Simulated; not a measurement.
Al (fcc), Σ3 (110) twist. One Mg atom replaces one Al atom in a bicrystal of 31 atoms (one solute to 35 Å² of one boundary, a high coverage); atoms relaxed, cell held. Energies count from the site farthest from both boundaries, which lies only 4.2 Å away; negative means that the solute is drawn to the site. The cell is neutral. k-points: Γ-centred 5×7×2 mesh; occupations: Fermi-Dirac, 0.10 eV; spin polarisation not allowed. Scalar-relativistic, no spin-orbit coupling.

Sites tried, by distance from the nearest boundary plane (Å): 0.09, 0.09, 0.14, 1.34.

Task: Does Mg segregate by PBE, and with what energy at each site?

Result: 0.09 Å: 0.50 eV; 0.09 Å: 0.50 eV; 0.14 Å: 0.38 eV; 1.34 Å: 0.54 eV. No site tried binds it by more than 0.05 eV.
